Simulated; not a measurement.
Base system: BAs in the zinc blende structure (space group F-43m, No. 216; a = 4.8093 Å). Axes: x, y, z lie along the cube axes.

The values are results of PBE, PAW, 420 eV (spin-orbit coupling left out), not measurements.

For the base:

```
Property                             Value
---------------------  -------------------
Valence-band top at Γ  0.00, 0.00, 0.00 eV
Smallest direct gap                3.26 eV
```

Modification: a free-standing slab of 6 layers (12 atoms, 2 a layer) is cut normal to [110], with 15 Å of vacuum and the in-plane cell held at bulk.

Task: Predict the new excess energy per area of both faces.

Result: The excess energy per area of both faces (slab less bulk energy over the cell's area: twice a surface energy) is 2.92 J/m².

Task: Estimate the effect on the valence-band top at Γ.

Result: The valence-band top at Γ (three highest levels, from the VBM) changes from 0.00, 0.00, 0.00 eV to 0.00, -0.17, -0.39 eV.

Task: How does this affect the smallest direct gap?

Result: The smallest direct gap shrinks by 1.67 eV (3.26 eV → 1.59 eV).

Task: What happens to the gap character?

Result: The gap character comes out as indirect, Γ → X.

The excess energy carries the mismatch between the slab's and the bulk's meshes. Whether these cells are dynamically stable was not tested. Labels are those of the standard path for the cell's own space group.
